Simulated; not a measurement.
We look at the energy of the planar defects of cell A: its excess over the perfect crystal divided by two times its cross-section, so a mean of the two. Reaction: 24 W (bcc) → cell A.

Cell A: a periodic cell of W (bcc, Im-3m) with two planar defects parallel to (211), composition W24, 12.4 Å² in cross-section and 31.4 Å long, its in-plane vectors held at the host's; spin state with PBE: run without spin, k-point mesh 17×10×2.
```xyz
24
Lattice="2.7573 0.0000 0.0000 0.0000 4.5026 0.0000 0.0000 0.0000 31.3835" Properties=species:S:1:pos:R:3 pbc="T T T"
W      1.4054     2.2513     0.0000
W      0.4586     0.0000     1.3760
W      2.3012     2.2513     2.6451
W      1.3706     0.0000     3.9514
W      0.4560     2.2513     5.2428
W      2.2969     0.0000     6.5445
W      1.3786     2.2513     7.8459
W      0.4604     0.0000     9.1472
W      2.3013     2.2513    10.4490
W      1.3867     0.0000    11.7404
W      0.4561     2.2513    13.0466
W      2.2987     0.0000    14.3157
W      1.3519     2.2513    15.6917
W      0.4586     0.0000    30.0075
W      2.3012     2.2513    28.7384
W      1.3706     0.0000    27.4321
W      0.4560     2.2513    26.1407
W      2.2969     0.0000    24.8390
W      1.3786     2.2513    23.5376
W      0.4604     0.0000    22.2363
W      2.3013     2.2513    20.9345
W      1.3867     0.0000    19.6431
W      0.4561     2.2513    18.3368
W      2.2987     0.0000    17.0677
```

Reference: W (bcc, Im-3m), 1 atom in the cell, the relaxed perfect crystal repeated, atoms not moved again; spin state with PBE: run without spin, k-point mesh 17×10×35 on the run's own vectors.

All numbers come from an electronic-structure code, plane waves with PAW, its PAW set soft_1, cutoff 420 eV, 500 eV for r2SCAN. The structures are at rest with PBE, within the held lattices; other levels are single points on them. Neutral cells; Fermi-Dirac smearing of at most 0.10 eV in the solids, energies taken to zero width. The lattices are those relaxed with PBE, so at other levels the solids can be strained, which adds to the spread. Larger cells are relaxed from a start prepared with the learned potential CHGNet till forces fall under 0.03 eV/Å, which some starts already meet. A dispersion term (D3(BJ), or D4 for r2SCAN) was computed beside these levels and is taken off wherever the name lacks it. Space groups of crystals are read within 0.01 Å. Static lattices, no vibrational contributions. The structures are the rest points that the relaxations reached, not proven lowest. The runs are scalar-relativistic, without spin-orbit coupling. Values are for these cell sizes. The meshes may leave some tens of mJ/m² unsettled. Cell A has symmetry Pmma within 0.02 Å and got no random move, so less symmetric positions, which may lie lower, weren't tried. Values are rounded to 10 mJ/m².

### Question
What is the computed value (r2SCAN)?

### Answer
830 mJ/m², for 24 W (bcc) → cell A.

### Question
List the value at the remaining levels and say how far they part.

### Answer
| Functional | value (mJ/m²) | less r2SCAN |
|---|---|---|
| PBE | 710 | -120 |

The levels shown span 120 mJ/m², from PBE (710) to r2SCAN (830).
